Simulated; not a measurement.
Start of a relaxation of (Ti,Si)O2 alloy cell Ti5O16Si3 (monoclinic (baddeleyite) start), prepared with a machine-learned potential:

```xyz
48
Lattice="9.5415 0.0082 -0.9145 0.0074 8.8873 0.0309 0.4054 0.0208 5.3784" Properties=species:S:1:pos:R:3 pbc="T T T"
Si     1.4325     2.2399     3.4605
Si     1.3467     6.5352     3.5863
Ti     6.2240     2.3067     3.0395
Ti     6.3020     6.4436     2.9422
Ti     3.7254     2.2093     1.3854
Ti     3.5749     6.8493     1.4501
Si     8.4558     2.3311     1.0650
Ti     8.5114     6.6907     0.9346
Ti     3.8102     4.4471     4.1500
Ti     3.7578     8.7708     4.1059
Si     8.7361     4.3970     3.7831
Ti     8.7355     8.9346     3.6201
Si     1.1553     0.2342     0.8457
Ti     1.2578     4.4139     0.8888
Ti     6.1386     0.0935     0.2423
Si     6.0975     4.4277     0.2477
O      0.8487     1.0994     4.7438
O      0.6635     5.4357     4.7495
O      5.4949     1.0623     4.2187
O      5.5940     5.4110     4.3453
O      4.5868     3.4304     0.2237
O      4.4329     7.8887     0.2070
O      9.1183     3.4212    -0.2135
O      9.3361     8.0575    -0.1563
O      4.6128     3.2943     2.8959
O      4.6411     7.6089     2.9026
O      9.4197     3.2366     2.4944
O      9.5237     7.6159     2.5208
O      0.4964     1.3231     2.0780
O      0.6458     5.7077     2.1493
O      5.2806     1.1840     1.5789
O      5.4876     5.5282     1.4946
O      2.2907     3.3345     4.5669
O      2.2704     7.6939     4.4809
O      7.2144     3.5340     4.1114
O      7.2242     7.9234     4.0998
O      2.6649     0.9822     0.4125
O      2.8209     5.3948     0.4377
O      7.6752     1.1844    -0.0473
O      7.6037     5.3937    -0.1250
O      2.8800     1.2618     3.1250
O      2.8503     5.7134     3.1488
O      7.8544     1.3206     2.4735
O      7.9451     5.5207     2.6735
O      2.0875     3.2114     2.0299
O      2.0796     7.9074     1.7725
O      6.9801     3.2937     1.3015
O      7.0168     7.6927     1.4316
```

These are PBE (plane waves to 420 eV, PAW) values and carry that method's errors. Spin–orbit coupling is left out; the runs are not spin-polarised. Its k-point mesh 2×2×4, Fermi–Dirac width 0.01 eV.

Held fixed: nothing of the cell; free forces relaxed under 0.03 eV/Å.

Q: What does it relax into, and how much energy is released?

A: The energy falls by 0.098 eV, and the end has space group P1.

```xyz
48
Lattice="9.5261 0.0163 -0.8713 0.0106 8.8909 -0.0157 0.4281 -0.0072 5.3676" Properties=species:S:1:pos:R:3 pbc="T T T"
Si     1.4568     2.2289     3.4425
Si     1.3577     6.5208     3.5589
Ti     6.2125     2.2633     3.0670
Ti     6.3241     6.4411     2.9188
Ti     3.7345     2.2118     1.3848
Ti     3.5881     6.8406     1.4246
Si     8.4385     2.3243     1.0855
Ti     8.5486     6.7103     0.8847
Ti     3.8488     4.4626     4.1250
Ti     3.7912     8.7757     4.0602
Si     8.7291     4.3826     3.7947
Ti     8.7386     8.9444     3.5939
Si     1.1770     0.2180     0.8082
Ti     1.2728     4.3800     0.8549
Ti     6.1261     0.0508     0.2843
Si     6.0809     4.4260     0.2609
O      0.8625     1.0903     4.7221
O      0.6621     5.4267     4.7361
O      5.5014     1.0262     4.2448
O      5.6009     5.3974     4.3367
O      4.5890     3.4357     0.2266
O      4.4384     7.8725     0.1817
O      9.1085     3.4227    -0.1851
O      9.3412     8.0663    -0.1855
O      4.6249     3.2779     2.8775
O      4.6505     7.6140     2.8757
O      9.4207     3.2380     2.5268
O      9.5280     7.6161     2.5150
O      0.5024     1.3072     2.0488
O      0.6461     5.7004     2.1285
O      5.2723     1.1700     1.6034
O      5.4599     5.5215     1.5039
O      2.3219     3.3229     4.5641
O      2.2892     7.7083     4.4266
O      7.2182     3.5008     4.1197
O      7.2511     7.9063     4.1026
O      2.6759     0.9845     0.4141
O      2.8029     5.3973     0.4053
O      7.6483     1.1694    -0.0269
O      7.5795     5.3984    -0.0954
O      2.8934     1.2566     3.1175
O      2.8618     5.7038     3.1374
O      7.8441     1.3119     2.4882
O      7.9158     5.5006     2.6895
O      2.0957     3.2153     2.0257
O      2.1100     7.8890     1.6969
O      6.9727     3.2868     1.3260
O      7.0410     7.6839     1.4376
```
